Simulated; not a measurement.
**YN: response to strain**

Consider YN in the rock salt structure (space group Fm-3m, No. 225; a = 4.8562 Å). Axes: x, y, z lie along the cube axes.

Strains are applied to the cell and any free atomic positions relax; under biaxial strain the out-of-plane vector relaxes too.

Levels (PAW): PBEsol (420 eV, spin-orbit coupling left out); r2SCAN (500 eV, no spin-orbit coupling).

Band gaps by level, all at the geometries relaxed with PBEsol:

| case | PBEsol | r2SCAN |
|---|---|---|
| base | 0.08 eV | 0.54 eV |
| biaxial strain −3.46 %, plane normal [110], relaxed out of plane | zero | 0.27 eV |
| isotropic strain +4.92 % | 0.30 eV | ? |
| uniaxial strain ε_xx = −2.13 % | zero | ? |
| uniaxial strain ε_yy = −5.35 % | zero | 0.08 eV |

### Question
Complete the table.

### Answer

- isotropic strain +4.92 %, r2SCAN: 0.75 eV
- uniaxial strain ε_xx = −2.13 %, r2SCAN: 0.38 eV

Single points use the geometry relaxed with PBEsol. A case with no gap was solved on a k-mesh chosen for an insulator, which is coarse for it. Whether these cells are dynamically stable was not tested. The base started in P3_121 and relaxed to Fm-3m at this level. All final runs are without spin polarisation. The zero or small gap of YN can change with the level of theory.
